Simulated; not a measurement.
**The (0001) surface of MoP in its 1x1 cell (cut with top plane P, bottom plane P)**

Computed with PBE (plane waves to 420 eV, PAW).

Model: 7-atom slab, Mo3P4, 9.6 Å thick at the start (thin: gaps and levels are the slab's own), 10x10x1 mesh, Fermi-Dirac 0.1 eV, dipole correction, all atoms relaxed; held to the start's symmetry, so lower structures may exist; no spin, no spin-orbit, no U.

```
Quantity                                               Result
-----------------------------  ------------------------------
work function of the top face                         5.55 eV
energy released by relaxation                        0.014 eV
cost                           around 50 core-seconds (rough)
```
